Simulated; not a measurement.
Take GeS in the GeS type structure (space group Pnma, No. 62; a = 10.661 Å, b = 3.681 Å, c = 4.356 Å; layered, stacked along the Cartesian x axis) as the base.

It is then changed as follows: the layers are restacked (one layer a cell, next layer shifted by [1/2, 1/2], start Imm2; a/√3 is a third of the long diagonal of a hexagonal layer's cell, and shifts in brackets are in units of the in-plane vectors) and relaxed.

Levels (PAW): PBE-D3(BJ) (420 eV, no SOC); HSE06 (420 eV, scalar-relativistic without spin-orbit coupling); PBE+SOC (420 eV, spin-orbit coupling included).

One geometry, relaxed with PBE-D3(BJ), under each level:

```
level       band gap  electron mass
----------  --------  -------------
PBE-D3(BJ)   0.25 eV              –
HSE06        0.70 eV              –
PBE+SOC            ?              ?
```

**Question.** Give the withheld PBE+SOC results.

**Answer.** 
- PBE+SOC, band gap: 0.25 eV
- PBE+SOC, electron mass: 1.4 mₑ along the short in-plane axis (3.72 Å), 0.13 mₑ along the stacking axis, 0.63 mₑ along the long in-plane axis (4.22 Å) (at X)

Single points use the geometry relaxed with PBE-D3(BJ). The hybrid gap comes from the SCF mesh plus the semilocal run's edge points and a few special points and is an upper bound. Differences between runs with and without spin-orbit coupling are approximate. Masses are band curvatures over ±0.01 Å⁻¹ around the edge. Stability against distortions was not tested. The program warned that a D3 coordination switch lies within reach, so dispersion energies are less smooth here. A zero or small gap of GeS can be the functional's error rather than a property of the material.
